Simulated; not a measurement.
Given:

End structure of the (111) surface of silicon, Ge on one of 1 atoms of the third shell, H on every dangling bond (bottom of the slab: built like the top, H on every dangling bond, free):

```
CELL_PARAMETERS angstrom
      3.86787     0.00000     0.00000
     -1.93394     3.34968     0.00000
      0.00000     0.00000    29.50000
ATOMIC_POSITIONS crystal
  Si 0.00000 0.00000 0.32713
  Si 0.33333 0.66667 0.35295
  Si 0.33333 0.66667 0.43313
  Si 0.66667 0.33333 0.45985
  Si 0.66667 0.33333 0.54015
  Ge 0.00000 0.00000 0.56879
  Si 0.00000 0.00000 0.65068
  Si 0.33333 0.66667 0.67636
  H  0.00000 0.00000 0.27613
  H  0.33333 0.66667 0.72738
```

Set-up: 10 atoms, 13.2 Å thick at the start with caps and adatoms (thin: gaps and levels are the slab's own); mesh 9x9x1; 0.025 eV smearing; dipole correction on; 2 atoms held, the rest relaxed; symmetry of the start imposed; no spin, no spin-orbit, no U. In PBE it is, or lies within 0.01 eV a 1x1 cell of, the lowest of the 3 structures of its composition computed so far; subsurface sites and larger cells were not tried.

Q: Predict the gap of the slab on its k-mesh from PBE.

A: 0.93 eV

Q: What highest filled level below the top vacuum level does PBE give?

A: 4.60 eV
